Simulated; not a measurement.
Cell of In-slab on WS2 (a run towards one local minimum of the spacing) (WS2 trigonal-prismatic (1H); facing atoms over hollows or bridges; layers strained to one cell), atoms relaxed in a fixed cell:

```xyz
7
Lattice="3.1594 0.0000 0.0000 -1.5797 2.7361 0.0000 0.0000 0.0000 32.1810" Properties=species:S:1:pos:R:3 pbc="T T T"
S      1.5797     0.9120     8.6902
W      0.0000     1.8241    10.2663
S      1.5797     0.9120    11.8470
In     0.0000     1.8241    15.0019
In     1.5797     0.9120    17.8978
In     0.0000     0.0000    20.7623
In     0.0000     1.8241    23.6858
```

Calculation: PBE+D3(BJ) (plane waves to 420 eV, PAW). No spin–orbit coupling. Its k-point mesh 15×15×1, Fermi–Dirac width 0.05 eV. A dipole correction is on.

Give the plane-averaged electrostatic potential energy of an electron along the normal (the smooth PAW potential), about its mean over the cell, from 5 Å under the lowest atom to 5 Å over the highest.


```
z (Å) | V (eV)
    3.725 | ############################## 5.85
    3.874 | ############################## 5.85
    4.172 | ############################## 5.85
    4.321 | ############################## 5.85
    4.619 | ############################## 5.85
    4.768 | ############################## 5.85
    4.917 | ############################## 5.85
    5.215 | ############################## 5.85
    5.363 | ############################## 5.85
    5.661 | ############################## 5.85
    5.810 | ############################## 5.84
    5.959 | ############################## 5.84
    6.257 | ############################## 5.82
    6.406 | ############################## 5.81
    6.704 | ############################## 5.75
    6.853 | ############################## 5.69
    7.002 | ############################## 5.60
    7.300 | ############################# 5.21
    7.449 | ############################# 4.82
    7.747 | ########################### 3.20
    7.896 | ######################## 1.51
    8.045 | ##################### -1.00
    8.343 | ############### -5.84
    8.492 | ############# -7.09
    8.790 | ############ -8.00
    8.939 | ############ -7.98
    9.088 | ############# -7.56
    9.386 | ############## -6.54
    9.535 | ############# -7.73
    9.833 | ###### -13.09
    9.982 | ### -15.56
   10.280 |  -17.67
   10.429 | # -16.97
   10.578 | ### -15.18
   10.876 | ########## -9.73
   11.025 | ############# -7.41
   11.323 | ############## -6.94
   11.472 | ############# -7.69
   11.621 | ############ -8.05
   11.919 | ############# -7.72
   12.068 | ############## -7.03
   12.366 | ################## -3.50
   12.515 | ###################### -0.79
   12.664 | ######################### 1.55
   12.962 | ########################### 3.80
   13.111 | ############################ 4.19
   13.409 | ############################ 4.16
   13.558 | ########################### 3.81
   13.707 | ########################### 3.21
   14.005 | ######################## 0.96
   14.154 | ##################### -1.19
   14.452 | ############## -6.71
   14.601 | ########### -9.08
   14.750 | ######### -10.77
   15.048 | ####### -11.84
   15.197 | ######## -11.26
   15.495 | ############# -7.81
   15.644 | ################ -5.18
   15.793 | ################### -2.39
   16.090 | ######################## 1.52
   16.239 | ########################## 2.38
   16.537 | ########################## 2.78
   16.686 | ########################## 2.34
   16.835 | ######################## 1.43
   17.133 | ################### -2.74
   17.282 | ############### -5.55
   17.580 | ########## -10.16
   17.729 | ######## -11.41
   17.878 | ####### -11.88
   18.176 | ######### -10.57
   18.325 | ########### -8.76
   18.623 | ################## -3.49
   18.772 | ##################### -0.85
   18.921 | ######################## 1.06
   19.219 | ########################## 2.69
   19.368 | ########################## 2.80
   19.666 | ######################### 1.67
   19.815 | ####################### 0.19
   19.964 | #################### -2.15
   20.262 | ############# -7.63
   20.411 | ########## -9.79
   20.709 | ####### -11.85
   20.858 | ######## -11.74
   21.007 | ######### -10.87
   21.305 | ############## -6.88
   21.454 | ################# -4.11
   21.752 | ####################### 0.75
   21.901 | ######################### 2.00
   22.050 | ########################## 2.68
   22.348 | ########################## 2.77
   22.497 | ######################### 2.20
   22.795 | ###################### -0.69
   22.944 | ################## -3.28
   23.242 | ############ -8.57
   23.391 | ######### -10.44
   23.540 | ######## -11.54
   23.838 | ######## -11.46
   23.987 | ######### -10.28
   24.285 | ############### -5.79
   24.434 | ################### -2.96
   24.583 | ###################### -0.35
   24.881 | ########################## 2.70
   25.030 | ########################### 3.52
   25.328 | ############################ 4.48
   25.477 | ############################# 4.76
   25.626 | ############################# 4.96
   25.924 | ############################# 5.19
   26.073 | ############################# 5.26
   26.371 | ############################# 5.34
   26.520 | ############################# 5.37
   26.669 | ############################# 5.38
   26.966 | ############################# 5.40
   27.115 | ############################# 5.41
   27.413 | ############################# 5.42
   27.562 | ############################# 5.42
   27.711 | ############################# 5.42
   28.009 | ############################# 5.42
   28.158 | ############################# 5.42
   28.456 | ############################# 5.42
   28.605 | ############################# 5.42
```
